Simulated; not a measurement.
Start of a relaxation of bcc V (1 1 1) on zinc-blende InAs (1 1 1) (film strained to the substrate, started from cuts of the bulks and a machine-learned relaxation; slabs As4In4 and V12, which can lie off the formulas), prepared with a machine-learned potential:

```xyz
20
Lattice="4.3739 0.0000 -0.0284 2.1870 3.7879 -0.1207 -2.3637 -2.0558 23.7916" Properties=species:S:1:pos:R:3 pbc="T T T"
As     1.9397    -0.5201     1.4319
As     4.3194     1.7931     4.9035
As     2.1036     3.1093     8.5451
As     1.6893     0.6866    13.1417
In     1.9363     1.9388     0.1403
In     2.1319     0.5266     4.0201
In     4.2700     1.8362     7.5789
In     0.4075    -1.2372    11.2256
V      3.8795     1.9832    14.4323
V     -0.4904    -0.5591    13.9188
V     -0.4722    -0.4926    16.3441
V      1.7090     0.7434    15.5514
V      1.7274     0.8306    17.8827
V      3.9075     2.0590    16.9836
V      3.9261     2.1669    19.4306
V     -0.4537    -0.3963    18.7142
V     -0.4375    -0.2746    21.1369
V      1.7444     0.9459    20.2626
V      1.7554     1.0826    22.5839
V      3.9407     2.2973    21.8808
```

Calculation: PBE (plane waves to 420 eV, PAW). No spin–orbit coupling; the runs are not spin-polarised. Its k-point mesh 8×8×1, Fermi–Dirac width 0.05 eV.

Held fixed: cell quantities a, b, gamma; free forces relaxed under 0.04 eV/Å.

**Question.** What does it relax into, and how much energy is released?

**Answer.** The energy falls by 0.557 eV, and the end has space group P1.

```xyz
20
Lattice="4.3739 -0.0001 -0.0316 2.1862 3.7834 -0.2276 -2.3790 -2.7053 24.1182" Properties=species:S:1:pos:R:3 pbc="T T T"
As     2.0223    -0.2724     1.4450
As     4.2148     1.1968     4.9168
As     2.0749     2.6730     8.4735
As     1.7604     0.1441    13.1983
In     2.0119     2.1825     0.1589
In     2.0225    -0.1132     4.1346
In     4.2578     1.3605     7.5939
In    -0.3304    -1.1338    11.3936
V      3.9453     1.4726    14.5502
V     -0.4333    -1.0838    14.0893
V     -0.4217    -0.9547    16.5081
V      1.7597     0.2660    15.6594
V      1.7700     0.3921    18.0477
V      3.9543     1.6104    17.1300
V      3.9674     1.7432    19.5971
V     -0.4113    -0.8236    18.9517
V     -0.3935    -0.6828    21.4621
V      1.7863     0.5273    20.4925
V      1.8075     0.6638    22.8161
V      3.9861     1.8825    22.0036
```
